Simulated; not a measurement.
## A computed series for W2C: element substitutions

Consider W$_{2}$C (space group P-3m1, No. 164; a = 3.0090 Å, c = 4.6236 Å).

Each row replaces one element on all its sites; cell and atoms are relaxed.

All numbers come from PBEsol-D3(BJ) (plane waves to 420 eV, PAW, no spin-orbit coupling), earlier PAW set.

| change | shortest interatomic distance | c/a ratio |
|---|---|---|
| base | 210.1 pm | 1.537 |
| W → Re | 211.4 pm | 1.774 |
| W → Ru | ___ | 1.799 |
| C → Au | ___ | ___ |

Problem. What belongs in the blanks?

Solution. 
- W → Ru, shortest interatomic distance: 206.7 pm
- C → Au, shortest interatomic distance: 249.7 pm
- C → Au, c/a ratio: 2.013

Stability against distortions was not tested. As relaxed here, Re2C, Ru2C and W2Au are hypothetical phases, not in the database extracts checked. The final runs are not spin-polarised. W2Au changed shape or symmetry markedly on relaxing and may have left the parent's structure type. The D3 term's C6 switches between coordination references near this geometry, which can add small steps to energies.

The program is an electronic-structure code.
